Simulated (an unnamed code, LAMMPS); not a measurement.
Amorphous carbon, 512 atoms, cooled at 50 K/ps under 6 GPa

Cell 16.79 × 16.79 × 16.79 Å, C512, 512 atoms. Prepared with LCBOP (C.lcbop) (LAMMPS): heated to 4700 K at 1.8 g/cm3, cooled to 500 K at 50 K/ps under 6 GPa, released and minimised. 

That structure was relaxed on with PBE, support functions at accuracy medium on the grid of 420 eV (unnamed code). Basis: localised support functions (accuracy medium) on a full density matrix. k-points: zone centre alone; occupations: Fermi-Dirac, 0.050 eV; spin polarisation not allowed. Spin-orbit coupling is left out.

Geometry partly relaxed: the largest remaining force component is 1.503 eV/Å.

Question: What does DFT change in the classical structure?

Answer: The energy falls by 107.8 meV an atom over 16 steps; atoms move by 0.288 Å root mean square, 1.02 Å at most.
```tsv
quantity	classical minimum	after DFT steps
2-fold atoms (%)	3.9	3.1
3-fold atoms (%)	96.1	91.8
4-fold atoms (%)	0.0	5.1
spread of bond angles (°)	8.1	11.6
energy over the crystal(s), each by its own level (eV/atom)	0.283	0.688
```
